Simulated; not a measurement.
## Magnetic orders in Li2MnO2

Consider Li$_{2}$MnO$_{2}$ (space group P-3m1, No. 164; a = 3.1866 Å, c = 5.2617 Å; ferromagnetic).

Each order is relaxed in cell and atoms; arrows give the starting signs on the magnetic atoms.

All numbers come from PBEsol+U (U_eff on d states: Mn 3.90 eV)/PAW, spin-orbit coupling left out.

Notes on the quantities. energy relative to the base: σ→0; the non-magnetic one to 0.01 eV only, as its k-mesh is denser; gap character: in this cell's own zone, which can be folded; space group: of the atoms, moments ignored.

```json
[
 {"variant": "base", "energy relative to the base": "0 meV/atom", "gap character": "–", "band gap": "2.45 eV", "space group": "P-3m1 (No. 164)"},
 {"variant": "↑↓ start, q = (0, 1/2, 0), 10 atoms", "energy relative to the base": "-5 meV/atom", "gap character": "indirect, Y₂ → Γ", "band gap": "2.97 eV", "space group": "C2/m (No. 12)"},
 {"variant": "↑↓ start, q = (0, 0, 1/2), 10 atoms", "energy relative to the base": "0 meV/atom", "gap character": "direct at Γ", "band gap": "2.85 eV", "space group": "P-3m1 (No. 164)"},
 {"variant": "non-magnetic", "energy relative to the base": "+0.69 eV/atom", "gap character": "–", "band gap": "zero", "space group": "P-3m1 (No. 164)"},
 {"variant": "↑↓ start, q = (0, 1/2, 1/2), 10 atoms", "energy relative to the base": "-5 meV/atom", "gap character": "indirect, M₂ → Γ", "band gap": "2.93 eV", "space group": "C2/m (No. 12)"}
]
```

Other magnetic orders, which the real material may have, were not ruled out. Whether these cells are dynamically stable was not tested. The ferromagnetic base's gap joins edges of opposite spin (a spin-flip gap). Spin-polarised in the final run: ↑↓ start, q = (0, 1/2, 0), 10 atoms, base, ↑↓ start, q = (0, 0, 1/2), 10 atoms and ↑↓ start, q = (0, 1/2, 1/2), 10 atoms; the other runs are not. The U values are a database's picks, fitted on other projectors than the ortho-atomic ones used here. Labels are those of the standard path for the cell's own space group.
